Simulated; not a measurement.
The parent structure is BAs in the zinc blende structure (space group F-43m, No. 216).

```yaml
crystal:
  lattice:
    - [0.00000, 2.40463, 2.40463]
    - [2.40463, 0.00000, 2.40463]
    - [2.40463, 2.40463, 0.00000]
  atoms:
    - { symbol: B, position: [0.00000, 0.00000, 0.00000] }
    - { symbol: As, position: [0.25000, 0.25000, 0.25000] }
```

Cartesian axes are those of the cell as printed.

Computed with DFT with PBE, PAW potentials and a 420 eV plane-wave cutoff, no spin-orbit coupling.

For the base:

The shortest interatomic distance is 2.082 Å.

Modification: biaxial strain +2.50 %, plane normal [001], relaxed out of plane (Cartesian); in-plane vectors clamped, the third vector and the atoms free.

**Question.** What does the calculation give for the out-of-plane strain after the change?

**Answer.** The out-of-plane strain comes out as -1.19 %.

**Question.** Predict the new shortest interatomic distance.

**Answer.** The shortest interatomic distance rises by 0.027 Å (2.082 Å → 2.109 Å).

Stability against distortions was not tested.
